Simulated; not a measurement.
A periodic model of amorphous silicon carbide (Si24C40):

```xyz
64
Lattice="8.8412 0.0000 0.0000 0.0000 8.8412 0.0000 0.0000 0.0000 8.8412" Properties=species:S:1:pos:R:3 pbc="T T T"
Si     3.5456     5.0573     1.9179
Si     8.5390     5.5964     5.7557
Si     7.0970     6.5444     1.2842
Si     0.4187     0.2534     4.4210
Si     5.5360     3.0405     0.2201
Si     4.0501     0.0279     8.2787
Si     6.8650     8.7827     8.0287
Si     6.1594     0.8755     4.6979
Si     1.6439     6.7314     6.4535
Si     2.8197     3.9003     4.8332
Si     5.9934     0.2811     1.8025
Si     6.2152     6.5206     3.9026
Si     0.9830     5.6220     0.4205
Si     7.0884     5.6486     7.7331
Si     4.0894     5.1222     7.8430
Si     0.3728     4.8758     3.0626
Si     7.8317     2.5436     6.3143
Si     8.3108     2.5822     8.6577
Si     1.3053     8.7322     0.2786
Si     2.8291     7.4934     2.5834
Si     2.3731     2.6700     0.6911
Si     7.3315     3.9363     1.7534
Si     1.5250     3.5389     6.9825
Si     3.9502     2.2960     3.2513
C      5.6042     7.2408     2.2654
C      4.6685     1.3843     5.6829
C      2.0169     8.4390     5.2513
C      3.8148     3.8531     0.5146
C      4.0600     4.2463     3.4910
C      8.2765     1.6796     2.6343
C      7.0859     2.4236     2.8349
C      2.1643     1.6634     2.3846
C      4.3784     8.0720     5.2977
C      7.8074     0.8336     5.5007
C      5.7962     4.2208     7.5784
C      0.2484     3.7066     5.5694
C      1.4552     7.0607     8.2639
C      5.8923     7.8976     5.1786
C      8.2109     7.8645     2.1940
C      8.3949     0.6844     0.2500
C      3.2510     7.8391     4.4721
C      5.8398     4.1925     5.1619
C      7.9728     0.4197     1.7362
C      5.5074     1.0372     0.1164
C      8.1341     6.2053     3.9984
C      2.7638     4.9642     6.4405
C      6.9486     8.5411     6.2185
C      1.0224     3.7470     8.7463
C      5.7648     1.6580     3.0537
C      0.8348     1.9680     3.3243
C      5.3118     4.8242     4.1406
C      1.7593     5.7712     2.1456
C      2.1472     0.1977     1.9165
C      6.1553     7.0617     8.5285
C      4.3472     6.7339     1.5649
C      8.5233     7.5906     3.4899
C      6.2355     3.6161     6.2812
C      0.9940     3.4189     4.1772
C      4.0204     0.2313     6.3814
C      2.1018     1.6680     7.0467
C      3.4766     1.9772     5.1487
C      2.6625     0.8483     5.9431
C      4.5851     6.9468     8.7962
C      2.5157     1.2342     8.3263
```

Method: PBE, scalar-relativistic without spin-orbit coupling (plane waves to 420 eV, PAW).

The cell was made by melting and quenching with the CHGNet potential and then relaxed with DFT. The hot cell started wider than the set density and was brought back towards it in steps. It is the lowest in DFT energy of 2 quenches. It is a model cell: composition and starting density were chosen by hand, and all elements were melted together. No dispersion term was used. A short ab initio anneal came between quench and relaxation. Its density started from a set value of 2.77 and ended at 2.77 g/cm³. The quench (nominally 430 K/ps over its main leg) was far faster than any real one, so the model tends to hold more defects than a real film. Values belong to this one cell and scatter from quench to quench. The volume was held where the preparation left it, at a PBE pressure of -4.7 GPa (tension). Stress components on the final sampling reach 13.9 GPa. On a 2×2×2 Γ-centred mesh force components of up to 0.27 eV/Å stay, since the relaxation ran on one k-point at (1/4, 1/4, 1/4).

Neighbours within Si-Si 2.66 Å, Si-C 2.26 Å, C-C 1.83 Å count as bonded.

### Question
Give the coordination numbers, mean bond lengths and angles.

### Answer

| Item | Result |
|---|---|
| Mean coordination of Si | 4.25 (1 with 3, 17 with 4, 5 with 5, 1 with 6) |
| Mean coordination of C | 3.65 (1 with 2, 12 with 3, 27 with 4) |
| Mean Si-C bond | 1.936 Å (spread 0.069 Å, 82 counted) |
| Mean C-C bond | 1.524 Å (spread 0.091 Å, 32 counted) |
| Mean Si-Si bond | 2.500 Å (spread 0.077 Å, 10 counted) |
| Bond angle at Si | mean 105.4°, spread 23.2° |
| Bond angle at C | mean 110.7°, spread 14.4° |
